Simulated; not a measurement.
# VPbO3, response to strain

The reference is VPbO3 (space group P4mm, No. 99; ferromagnetic).

```xyz
5
Lattice="3.7982 0.0000 0.0000 0.0000 3.7982 0.0000 0.0000 0.0000 5.0273" Properties=species:S:1:pos:R:3 pbc="T T T"
V      0.0000     0.0000     2.8441
Pb     1.8991     1.8991     4.9567
O      0.0000     0.0000     1.1942
O      0.0000     1.8991     3.4748
O      1.8991     0.0000     3.4748
```

Cartesian axes are those of the cell as printed.

Strains are applied to the cell and any free atomic positions relax.

Calculations: PBE (PAW, without spin-orbit coupling), earlier PAW set.

Notes on the quantities. energy relative to the base: free energy F.

```tsv
case	energy relative to the base	largest internal atomic displacement	shortest interatomic distance
base	0 meV/atom	–	165.0 pm
isotropic strain −5.70 %	+106 meV/atom	0.221 Å	170.4 pm
isotropic strain −1.25 %	+4.1 meV/atom	0.049 Å	165.9 pm
isotropic strain −1.13 %	+3.3 meV/atom	0.044 Å	165.8 pm
isotropic strain +0.19 %	+0.1 meV/atom	–	164.9 pm
isotropic strain +3.80 %	+30 meV/atom	0.152 Å	162.5 pm
uniaxial strain ε_zz = −1.65 %	___	___	___
```

Problem. What belongs in the blanks?

Solution. 
- uniaxial strain ε_zz = −1.65 %, energy relative to the base: +0.5 meV/atom
- uniaxial strain ε_zz = −1.65 %, largest internal atomic displacement: 0.028 Å
- uniaxial strain ε_zz = −1.65 %, shortest interatomic distance: 165.2 pm

Other magnetic orders, which the real material may have, were not ruled out. Stability against distortions was not tested. No Hubbard U is applied, and correlation can decide whether such a compound is a metal.
